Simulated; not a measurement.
Start from BP in the zinc blende structure (space group F-43m, No. 216; a = 4.5366 Å).

Method: r2SCAN (PAW; 500 eV plane waves; spin-orbit coupling left out).

One change was made to it. Results:

```csv
quantity,base,after
band gap,1.41 eV,1.43 eV
gap character,"indirect, Γ → Γ–X (83 % along)","indirect, Γ → Γ–X (83 % along)"
electron mass (principal values),"0.22, 0.22, 1.3 mₑ","0.22, 0.22, 1.3 mₑ"
```

### Question
Which change produced these results?
A. P = 9 GPa
B. P = −2 GPa
C. P = 30 GPa
D. P = 18 GPa

### Answer
B, P = −2 GPa. For comparison, the band gap in the other runs: P = 9 GPa gives 1.34 eV; P = 18 GPa gives 1.28 eV; P = 30 GPa gives 1.19 eV.

Effective masses come from finite differences of ±0.01 Å⁻¹. Relaxations keep the symmetry of their start, so a distortion to a lower symmetry or another phase is not found. The cell may lie outside the range where this phase exists.
